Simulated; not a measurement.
## Ge/AlAs (001) superlattice on Ge, mixed-anion interfaces in a c2x2 pattern

A (001) superlattice of 6 double layers of Ge and 6 of AlAs (both in the zinc blende type), in-plane lattice that of Ge; at each interface one plane holds the two anions half and half, in a c2x2 pattern; the cell holds As24Ge48Al24.

All values below come from PBE (plane waves to 420 eV, PAW). Scalar-relativistic, without spin–orbit coupling; PBE gaps are too small against experiment. Its k-point mesh 4×4×1, Fermi–Dirac width 0.01 eV.

```
Quantity                                                                                                                    Value
-----------------------------------------------------------------------  --------------------------------------------------------
period                                                                                                                    34.38 Å
in-plane lattice vector                                                                                                   8.155 Å
strain of bulk AlAs held on this lattice, in plane and along the normal                                     +0.66 %, then -0.64 %
PBE gap of the superlattice over the mesh and listed points off it       under 0.05 eV, a closing that PBE's small gaps can cause
```

```yaml
crystal:
  lattice:
    - [8.15530, 0.00000, 0.00000]
    - [0.00000, 8.15530, 0.00000]
    - [0.00000, 0.00000, 34.37522]
  atoms:
    - { symbol: As, position: [0.25000, 0.00000, 0.00027] }
    - { symbol: Ge, position: [0.25000, 0.50000, 0.99863] }
    - { symbol: Ge, position: [0.75000, 0.00000, 0.99863] }
    - { symbol: As, position: [0.75000, 0.50000, 0.00027] }
    - { symbol: Ge, position: [0.25000, 0.25500, 0.04215] }
    - { symbol: Ge, position: [0.25000, 0.74500, 0.04215] }
    - { symbol: Ge, position: [0.75000, 0.24500, 0.04215] }
    - { symbol: Ge, position: [0.75000, 0.75500, 0.04215] }
    - { symbol: Ge, position: [0.00000, 0.25000, 0.08388] }
    - { symbol: Ge, position: [0.00000, 0.75000, 0.08388] }
    - { symbol: Ge, position: [0.50000, 0.25000, 0.08388] }
    - { symbol: Ge, position: [0.50000, 0.75000, 0.08388] }
    - { symbol: Ge, position: [0.99820, 0.00000, 0.12561] }
    - { symbol: Ge, position: [0.00180, 0.50000, 0.12561] }
    - { symbol: Ge, position: [0.50180, 0.00000, 0.12561] }
    - { symbol: Ge, position: [0.49820, 0.50000, 0.12561] }
    - { symbol: Ge, position: [0.25000, 0.00000, 0.16716] }
    - { symbol: Ge, position: [0.25000, 0.50000, 0.16778] }
    - { symbol: Ge, position: [0.75000, 0.00000, 0.16778] }
    - { symbol: Ge, position: [0.75000, 0.50000, 0.16716] }
    - { symbol: Ge, position: [0.25000, 0.24961, 0.20928] }
    - { symbol: Ge, position: [0.25000, 0.75039, 0.20928] }
    - { symbol: Ge, position: [0.75000, 0.25039, 0.20928] }
    - { symbol: Ge, position: [0.75000, 0.74961, 0.20928] }
    - { symbol: Ge, position: [0.00000, 0.25000, 0.25111] }
    - { symbol: Ge, position: [0.00000, 0.75000, 0.25111] }
    - { symbol: Ge, position: [0.50000, 0.25000, 0.25111] }
    - { symbol: Ge, position: [0.50000, 0.75000, 0.25111] }
    - { symbol: Ge, position: [0.00039, 0.00000, 0.29294] }
    - { symbol: Ge, position: [0.99961, 0.50000, 0.29294] }
    - { symbol: Ge, position: [0.49961, 0.00000, 0.29294] }
    - { symbol: Ge, position: [0.50039, 0.50000, 0.29294] }
    - { symbol: Ge, position: [0.25000, 0.00000, 0.33506] }
    - { symbol: Ge, position: [0.25000, 0.50000, 0.33444] }
    - { symbol: Ge, position: [0.75000, 0.00000, 0.33444] }
    - { symbol: Ge, position: [0.75000, 0.50000, 0.33506] }
    - { symbol: Ge, position: [0.25000, 0.25180, 0.37662] }
    - { symbol: Ge, position: [0.25000, 0.74820, 0.37662] }
    - { symbol: Ge, position: [0.75000, 0.24820, 0.37662] }
    - { symbol: Ge, position: [0.75000, 0.75180, 0.37662] }
    - { symbol: Ge, position: [0.00000, 0.25000, 0.41834] }
    - { symbol: Ge, position: [0.00000, 0.75000, 0.41834] }
    - { symbol: Ge, position: [0.50000, 0.25000, 0.41834] }
    - { symbol: Ge, position: [0.50000, 0.75000, 0.41834] }
    - { symbol: Ge, position: [0.99500, 0.00000, 0.46008] }
    - { symbol: Ge, position: [0.00500, 0.50000, 0.46008] }
    - { symbol: Ge, position: [0.50500, 0.00000, 0.46008] }
    - { symbol: Ge, position: [0.49500, 0.50000, 0.46008] }
    - { symbol: As, position: [0.25000, 0.00000, 0.50195] }
    - { symbol: Ge, position: [0.25000, 0.50000, 0.50360] }
    - { symbol: Ge, position: [0.75000, 0.00000, 0.50360] }
    - { symbol: As, position: [0.75000, 0.50000, 0.50195] }
    - { symbol: Al, position: [0.25000, 0.25035, 0.54394] }
    - { symbol: Al, position: [0.25000, 0.74965, 0.54394] }
    - { symbol: Al, position: [0.75000, 0.24965, 0.54394] }
    - { symbol: Al, position: [0.75000, 0.75035, 0.54394] }
    - { symbol: As, position: [0.00000, 0.25000, 0.58549] }
    - { symbol: As, position: [0.00000, 0.75000, 0.58549] }
    - { symbol: As, position: [0.50000, 0.25000, 0.58549] }
    - { symbol: As, position: [0.50000, 0.75000, 0.58549] }
    - { symbol: Al, position: [0.99868, 0.00000, 0.62693] }
    - { symbol: Al, position: [0.00132, 0.50000, 0.62693] }
    - { symbol: Al, position: [0.50132, 0.00000, 0.62693] }
    - { symbol: Al, position: [0.49868, 0.50000, 0.62693] }
    - { symbol: As, position: [0.25000, 0.00000, 0.66806] }
    - { symbol: As, position: [0.25000, 0.50000, 0.66859] }
    - { symbol: As, position: [0.75000, 0.00000, 0.66859] }
    - { symbol: As, position: [0.75000, 0.50000, 0.66806] }
    - { symbol: Al, position: [0.25000, 0.24965, 0.70972] }
    - { symbol: Al, position: [0.25000, 0.75035, 0.70972] }
    - { symbol: Al, position: [0.75000, 0.25035, 0.70972] }
    - { symbol: Al, position: [0.75000, 0.74965, 0.70972] }
    - { symbol: As, position: [0.00000, 0.25000, 0.75111] }
    - { symbol: As, position: [0.00000, 0.75000, 0.75111] }
    - { symbol: As, position: [0.50000, 0.25000, 0.75111] }
    - { symbol: As, position: [0.50000, 0.75000, 0.75111] }
    - { symbol: Al, position: [0.00035, 0.00000, 0.79250] }
    - { symbol: Al, position: [0.99965, 0.50000, 0.79250] }
    - { symbol: Al, position: [0.49965, 0.00000, 0.79250] }
    - { symbol: Al, position: [0.50035, 0.50000, 0.79250] }
    - { symbol: As, position: [0.25000, 0.00000, 0.83416] }
    - { symbol: As, position: [0.25000, 0.50000, 0.83364] }
    - { symbol: As, position: [0.75000, 0.00000, 0.83364] }
    - { symbol: As, position: [0.75000, 0.50000, 0.83416] }
    - { symbol: Al, position: [0.25000, 0.25132, 0.87529] }
    - { symbol: Al, position: [0.25000, 0.74868, 0.87529] }
    - { symbol: Al, position: [0.75000, 0.24868, 0.87529] }
    - { symbol: Al, position: [0.75000, 0.75132, 0.87529] }
    - { symbol: As, position: [0.00000, 0.25000, 0.91674] }
    - { symbol: As, position: [0.00000, 0.75000, 0.91674] }
    - { symbol: As, position: [0.50000, 0.25000, 0.91674] }
    - { symbol: As, position: [0.50000, 0.75000, 0.91674] }
    - { symbol: Al, position: [0.99965, 0.00000, 0.95828] }
    - { symbol: Al, position: [0.00035, 0.50000, 0.95828] }
    - { symbol: Al, position: [0.50035, 0.00000, 0.95828] }
    - { symbol: Al, position: [0.49965, 0.50000, 0.95828] }
```
